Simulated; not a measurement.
We look at the formation energy of Ta2ZnC (P6₃/mmc) from the elements. Reaction: C (graphite) + Zn (hcp) + 2 Ta (bcc) → Ta2ZnC (P6₃/mmc). Negative: the products are lower in energy. The value is per atom of the solid.

Ta2ZnC (P6₃/mmc), 8 atoms in the cell; this is a structure built by hand that this text hasn't matched to a measured one, k-point mesh 18×18×4 on the run's own vectors.
```
CELL_PARAMETERS angstrom
      3.09598     0.00000     0.00000
     -1.54799     2.68120     0.00000
      0.00000     0.00000    13.54443
ATOMIC_POSITIONS crystal
  Zn 0.33333 0.66667 0.75000
  Zn 0.66667 0.33333 0.25000
  Ta 0.33333 0.66667 0.08971
  Ta 0.66667 0.33333 0.58971
  Ta 0.66667 0.33333 0.91029
  Ta 0.33333 0.66667 0.41029
  C  0.00000 0.00000 0.00000
  C  0.00000 0.00000 0.50000
```

C (graphite, P6₃/mmc), 4 atoms in the cell, k-point mesh 18×18×6 on the run's own vectors. Conventional cell: a = 2.4650 Å, b = 2.4650 Å, c = 6.7419 Å, α = 90.00°, β = 90.00°, γ = 120.00°.

Zn (hcp, P6₃/mmc), 2 atoms in the cell, k-point mesh 30×30×12 on the run's own vectors. Conventional cell: a = 2.618 Å, b = 2.618 Å, c = 4.803 Å, α = 90.00°, β = 90.00°, γ = 120.00°.

Ta (bcc, Im-3m), 1 atom in the cell, k-point mesh 26×26×26 on the run's own vectors. Conventional cell: a = 3.2869 Å, b = 3.2869 Å, c = 3.2869 Å, α = 90.00°, β = 90.00°, γ = 90.00°.

All numbers come from an electronic-structure code, plane waves with PAW, the program's default PAW set, cutoff 420 eV, 500 eV for r2SCAN. The structures are at rest with PBE+D3(BJ); other levels are single points on them. Neutral cells; Fermi-Dirac smearing of at most 0.10 eV in the solids, energies taken to zero width. The lattices are those relaxed with PBE+D3(BJ), so at other levels the solids can be strained, which adds to the spread. A dispersion term (D3(BJ), or D4 for r2SCAN) was computed beside these levels and is taken off wherever the name lacks it. No zero-point or thermal terms. Cells are local rest points, mostly with their start's symmetry. Spin-orbit coupling is left out.

Question: What value does PBE+D3(BJ) give?

Answer: -0.41 eV/atom, for C (graphite) + Zn (hcp) + 2 Ta (bcc) → Ta2ZnC (P6₃/mmc).

Question: List the value at the remaining levels and say how far they part.

Answer: 
```tsv
Method	value (eV/atom)	less PBE+D3(BJ)
PBE	-0.41	0.00
r2SCAN	-0.45	-0.04
```

The levels span 0.04 eV/atom, from r2SCAN (-0.45) to PBE (-0.41).
